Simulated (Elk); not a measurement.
**A self-consistent single point of BaTlO3 (Pm-3m, 5 atoms in the cell) with Elk**

Computed with PBEsol, all-electron FP-LAPW, Elk's shipped species files, default APW+lo basis (Elk 10.2.4).

Input as run:

```
tasks
  0

xctype
  22

rmtscf
  0.84

stype
  0

swidth
  0.00999582

maxscl
  100

scale
  1.889726125

avec
    4.3502400000    0.0000000000    0.0000000000
    0.0000000000    4.3502400000    0.0000000000
    0.0000000000    0.0000000000    4.3502400000

sppath
  './'

atoms
  3
  'Ba.in'
  1
  0.0000000000  0.0000000000  0.0000000000    0.0 0.0 0.0
  'Tl.in'
  1
  0.5000000000  0.5000000000  0.5000000000    0.0 0.0 0.0
  'O.in'
  3
  0.5000000000  0.5000000000  0.0000000000    0.0 0.0 0.0
  0.0000000000  0.5000000000  0.5000000000    0.0 0.0 0.0
  0.5000000000  0.0000000000  0.5000000000    0.0 0.0 0.0

ngridk
  8 8 8
```

Log, with long lists cut:

```
│ Elk code version 10.2.4 │

All units are atomic (Hartree, Bohr, etc.)

│ Ground-state run starting from atomic densities │

Lattice vectors :
   8.220762178       0.000000000       0.000000000
   0.000000000       8.220762178       0.000000000
   0.000000000       0.000000000       8.220762178

Unit cell volume      :    555.5667598
Brillouin zone volume :   0.4464813797

Muffin-tin inner radius fraction :   0.1000000000E-01

Nuclei treated as point charges

Species :    1 (Ba)
 parameters loaded from : Ba.in
 name : barium
 nuclear charge    :   -56.00000000
 electronic charge :    56.00000000
 atomic mass :    250331.8069
 muffin-tin radius :    2.352000000
 number of radial points in muffin-tin :    697
 atomic positions (lattice), magnetic fields (Cartesian) :
   1 :   0.00000000  0.00000000  0.00000000    0.00000000  0.00000000  0.00000000

Species :    2 (Tl)
 parameters loaded from : Tl.in
 name : thallium
 nuclear charge    :   -81.00000000
 electronic charge :    81.00000000
 atomic mass :    372567.9640
 muffin-tin radius :    2.352000000
 number of radial points in muffin-tin :    697
 atomic positions (lattice), magnetic fields (Cartesian) :
   1 :   0.50000000  0.50000000  0.50000000    0.00000000  0.00000000  0.00000000

Species :    3 (O)
 parameters loaded from : O.in
 name : oxygen
 nuclear charge    :   -8.000000000
 electronic charge :    8.000000000
 atomic mass :    29165.12202
 muffin-tin radius :    1.512000000
 number of radial points in muffin-tin :    297
 atomic positions (lattice), magnetic fields (Cartesian) :
   1 :   0.50000000  0.50000000  0.00000000    0.00000000  0.00000000  0.00000000
   2 :   0.00000000  0.50000000  0.50000000    0.00000000  0.00000000  0.00000000
   3 :   0.50000000  0.00000000  0.50000000    0.00000000  0.00000000  0.00000000

Total number of atoms per unit cell :    5

Spin treatment :
 spin-unpolarised

Number of Bravais lattice symmetries :   48
Number of crystal symmetries         :   48
Crystal has inversion symmetry
Real symmetric eigensolver will be used

k-point grid :      8     8     8
k-point offset :    0.000000000       0.000000000       0.000000000
k-point set is reduced with full crystal symmetry group
Total number of k-points :       35

Muffin-tin radius times maximum |G+k| :    7.000000000
 using average radius
Maximum |G+k| for APW functions       :    3.787878788
Maximum (1/2)|G+k|²                   :    7.174012856
Maximum |G| for potential and density :    12.00000000
 potential will be trimmed for |G| > 2 gkmax
Constant for pseudocharge density :    7
Radial integration step length :    4

G-vector grid sizes :     32    32    32
Number of G-vectors :    16279

Maximum angular momentum used for
 APW functions                      :    8
 outer part of muffin-tin           :    6
 inner part of muffin-tin           :    1

Total nuclear charge    :   -161.0000000
Total core charge       :    104.0000000
Total valence charge    :    57.00000000
Total excess charge     :    0.000000000
Total electronic charge :    161.0000000

Effective Wigner radius, rₛ :   0.9374337591

Number of empty states         :   20
Total number of valence states :   49
Total number of core states    :  104

Total number of local-orbitals :   50

Exchange-correlation functional :     22     0     0
 PBEsol, Phys. Rev. Lett. 100, 136406 (2008)
 gradient requirement :    1
 generalised gradient approximation (GGA)

Smearing type :    0
 Gaussian
Smearing width :   0.9995820000E-02
Effective electronic temperature (K) :    3156.430308

Mixing type :    3
 Broyden mixing, J. Phys. A: Math. Gen. 17, L317 (1984)

Kohn-Sham potential initialised from atomic data

│ Self-consistent loop started │
│ Loop number : 1 │
 total energy                :     -28631.2849858
│ Loop number : 2 │
 total energy                :     -28632.1556434
RMS change in Kohn-Sham potential (target) :    1.408473423     (  0.1000000000E-05)
Absolute change in total energy (target)   :   0.8706575749     (  0.1000000000E-03)
│ Loop number : 3 │
 total energy                :     -28631.1641465
RMS change in Kohn-Sham potential (target) :    1.358392539     (  0.1000000000E-05)
Absolute change in total energy (target)   :   0.7738325410     (  0.1000000000E-03)
│ Loop number : 4 │
 total energy                :     -28637.8953652
RMS change in Kohn-Sham potential (target) :   0.5790074873     (  0.1000000000E-05)
Absolute change in total energy (target)   :    6.537760576     (  0.1000000000E-03)
│ Loop number : 5 │
 total energy                :     -28642.2837296
RMS change in Kohn-Sham potential (target) :   0.1801121032     (  0.1000000000E-05)
Absolute change in total energy (target)   :    6.022804569     (  0.1000000000E-03)
│ Loop number : 6 │
 total energy                :     -28643.5649422
RMS change in Kohn-Sham potential (target) :   0.5000242378E-01 (  0.1000000000E-05)
Absolute change in total energy (target)   :    2.786913693     (  0.1000000000E-03)
│ Loop number : 7 │
 total energy                :     -28644.2420723
RMS change in Kohn-Sham potential (target) :   0.7843591683E-02 (  0.1000000000E-05)
Absolute change in total energy (target)   :    1.373858619     (  0.1000000000E-03)
│ Loop number : 8 │
 total energy                :     -28644.4068524
RMS change in Kohn-Sham potential (target) :   0.1807941600E-02 (  0.1000000000E-05)
Absolute change in total energy (target)   :   0.5082446633     (  0.1000000000E-03)
│ Loop number : 9 │
 total energy                :     -28644.4550069
RMS change in Kohn-Sham potential (target) :   0.3392327031E-03 (  0.1000000000E-05)
Absolute change in total energy (target)   :   0.1752157234     (  0.1000000000E-03)
│ Loop number : 10 │
 total energy                :     -28644.4437467
RMS change in Kohn-Sham potential (target) :   0.8724512645E-04 (  0.1000000000E-05)
Absolute change in total energy (target)   :   0.3254374286E-01 (  0.1000000000E-03)
│ Loop number : 11 │
 total energy                :     -28644.4443620
RMS change in Kohn-Sham potential (target) :   0.8751057854E-04 (  0.1000000000E-05)
Absolute change in total energy (target)   :   0.8751219444E-02 (  0.1000000000E-03)
│ Loop number : 12 │
 total energy                :     -28644.4416392
RMS change in Kohn-Sham potential (target) :   0.4804315447E-05 (  0.1000000000E-05)
Absolute change in total energy (target)   :   0.5349783023E-03 (  0.1000000000E-03)
│ Loop number : 13 │
 total energy                :     -28644.4417041
RMS change in Kohn-Sham potential (target) :   0.2119028541E-05 (  0.1000000000E-05)
Absolute change in total energy (target)   :   0.6887225391E-04 (  0.1000000000E-03)
│ Loop number : 14 │
 total energy                :     -28644.4416629
RMS change in Kohn-Sham potential (target) :   0.1577075486E-05 (  0.1000000000E-05)
Absolute change in total energy (target)   :   0.5845249689E-04 (  0.1000000000E-03)
│ Loop number : 15 │
 total energy                :     -28644.4416019
RMS change in Kohn-Sham potential (target) :   0.3171379644E-06 (  0.1000000000E-05)
Absolute change in total energy (target)   :   0.7557357094E-04 (  0.1000000000E-03)
Convergence targets achieved

│ Loop number : 16 │

Energies :
 Fermi                       :     0.211677522321
 sum of eigenvalues          :     -17632.7722545
 electron kinetic            :      32413.8082110
 core electron kinetic       :      31868.0762538
 Coulomb                     :     -60461.7060539
 Coulomb potential           :     -49261.6831134
 nuclear-nuclear             :     -2010.03586428
 electron-nuclear            :     -67641.6572658
 Hartree                     :      9189.98707623
 Madelung                    :     -35830.8644972
 xc potential                :     -784.897352112
 exchange                    :     -586.595042128
 correlation                 :     -9.94873342176
 total energy                :     -28644.4416185

Density of states at Fermi energy :    65.92299250
 (states/Hartree/unit cell)

Estimated indirect band gap :   0.1109800811E-01
 from k-point     35 to k-point     33
Estimated direct band gap   :   0.1420987792E-01
 at k-point     33

Charges :
 core                        :    104.0000000
 valence                     :    57.00000000
 interstitial                :    9.662746084
 muffin-tins (core leakage)
  species :    1 (Ba)
   atom    1                 :    52.57578360     (  0.1248921219E-03)
  species :    2 (Tl)
   atom    1                 :    78.51523509     (  0.5369802514E-03)
  species :    3 (O)
   atom    1                 :    6.748745075     (  0.3159359081E-06)
   atom    2                 :    6.748745075     (  0.3159359081E-06)
   atom    3                 :    6.748745075     (  0.3159359081E-06)
 total in muffin-tins        :    151.3372539
 total calculated charge     :    161.0039307
 total charge                :    161.0000000
 error                       :   0.3930702102E-02

│ Self-consistent loop stopped │
```

The run converged in 16 iterations. The count includes the last loop, which Elk runs after its targets are met.

The starting cell comes from a database of computed structures (which also holds hypothetical and non-ambient phases and stackings), without a prior relaxation at this level. Spin-orbit coupling is off. Values depend on the basis (sphere radii, cutoffs, local orbitals), which need not be converged. The run gives no clean gap (levels at the Fermi energy touch, overlap or are partly filled at this smearing), which alone does not show that the compound is a metal. The log's line on a gap gives a spacing of levels on this mesh, which the program prints for metals too.

Cost on one core of a shared machine: roughly 60 s.
